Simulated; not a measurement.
Al interstitial (4H silicon carbide host)

Computed with PBE, PAW (plane waves to 420 eV). The supercell holds 96 host sites (3×2×1 repeats of a cell of 16 atoms), with a 2×2×2 shifted k-point sampling for the final energies. Site at the start: void with 3C3Si nearest. Finite-size correction: monopole term and site-potential alignment. Dielectric constants: PBE linear response of the host. Host gap at this level: 2.23 eV. A cell of this size leaves errors of a few tenths of an eV. Levels are measured in PBE's own, too narrow, gap. Spin–orbit coupling is left out. Each state is the lowest found from its start.

Formation energies E_f are given with the Fermi level at the valence-band maximum. Chemical conditions: C-rich (Δμ(Al) = -0.16 eV, bounded by Al4C3 (R-3m); only phases computed here count, gases as isolated molecules at 0 K). Reference phases: Al: fcc Al.

The name describes the start; the neighbours show where the atoms ended.

Charges with a result: +3, +2, +1, 0. Others weren't obtained, and one of them could lie lower, also by skipping a charge.

| charge | moment (μB) | largest move off a lattice site (Å) | neighbours of the last Al atom of the defect at the end (Å) | image correction with alignment (eV) | E_f, C-rich (eV) |
|---|---|---|---|---|---|
| +3 | not spin-polarised | 0.22 | C 1.95, C 1.96, C 1.96, Si 2.29, Si 2.29, Si 2.29 | 2.08 | 3.61 |
| +2† | 1.0 | 0.19 | C 1.93, C 1.93, C 1.93 | 1.06 | – |
| +1* | not spin-polarised | 0.18 | C 1.93, C 1.93, C 1.93 | – | – |
| 0* | quenched | 0.20 | C 1.92, C 1.92, C 1.92 | – | – |

* At this level the carrier isn't localised at the defect: at charge +1 electrons occupy the conduction band; at charge 0 electrons occupy the conduction band. Such a state is shallow or no state of the defect, and this cell gives it no level.

† Not settled in this cell, so no level is given: charge +2: carriers not clearly localised.

Starting moments that weren't kept: charge 0 began with 1 μB and ended with 0.0.

Flagged in the runs: a doubtful potential alignment, a host whose relaxation on this sampling wasn't shown to rest, a strain field that reaches the edge of the cell.
